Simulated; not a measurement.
Starting structure for a constructed model of the (110) surface of bcc Fe, ferromagnetic, a pseudomorphic layer of Ni in the host's stacking (bottom of the slab: a bare face, its two planes held).

```yaml
crystal:
  lattice:
    - [2.45146, 0.00000, 0.00000]
    - [-0.81715, 2.31126, 0.00000]
    - [0.00000, 0.00000, 28.50000]
  atoms:
    - { symbol: Fe, position: [0.50000, 0.50000, 0.28449] }
    - { symbol: Fe, position: [0.00000, 0.00000, 0.35473] }
    - { symbol: Fe, position: [0.50000, 0.50000, 0.42496] }
    - { symbol: Fe, position: [0.00000, 0.00000, 0.49519] }
    - { symbol: Fe, position: [0.50000, 0.50000, 0.56542] }
    - { symbol: Fe, position: [0.00000, 0.00000, 0.63565] }
    - { symbol: Ni, position: [0.50000, 0.50000, 0.71551] }
```

The numbers are results of PBE (plane waves to 420 eV, PAW), not measurements.

Set-up: 7 atoms, 12.3 Å thick at the start; mesh 16x16x1; 0.1 eV smearing; dipole correction on; 2 atoms held, the rest relaxed; start symmetry kept, larger cells not searched; spin-polarised, no spin-orbit, no U. Held atoms (counted from 1): 1, 2.

Problem. Which atoms move most when this structure relaxes, how far, and what energy is gained?

Solution. the energy falls by 0.23 eV. The run ends with a moment of 14.6 μB a cell. It is one candidate, not shown to be the stable structure of the face. Moves over a fifth of the largest (Å, atoms counted from 1):

```csv
atom,Δx,Δy,Δz
Ni7,0.00,0.00,-0.30
```

Path of the relaxation:

| step | E − E_final (eV) | largest force component (eV/Å) |
|---|---|---|
| 1 | 0.235 | 1.262 |
| 2 | 0.024 | 0.514 |
| 3 | 0.002 | 0.159 |
| 4 | 0.001 | 0.087 |
| 5 | 0.000 | 0.003 |
| 6 | 0.000 | 0.003 |
